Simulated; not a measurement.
Take W in the bcc (W type) structure (space group Im-3m, No. 229; a = 3.184 Å; relaxed with 0.1 eV smearing) as the base. Axes: x, y, z lie along the cube axes.

All numbers come from an electronic-structure code, PBE, PAW, cutoff 420 eV, no spin-orbit coupling.

For the base:

```
Property  Value
--------  -----
Band gap   zero
```

Now apply this change: a pure shear with ε_xy = ε_yx = 0.0143; the atoms relax in the strained cell.

What happens to the stress?

The stress (xx, yy, zz, yz, xz, xy; compression positive) comes out as (0.2, 0.2, 0.3, 0.0, 0.0, -4.1) GPa.

What happens to the band gap?

The band gap remains zero.

What happens to the energy relative to the base?

The energy goes up by 5.8 meV/atom.

Whether these cells are dynamically stable was not tested. The final runs are not spin-polarised.
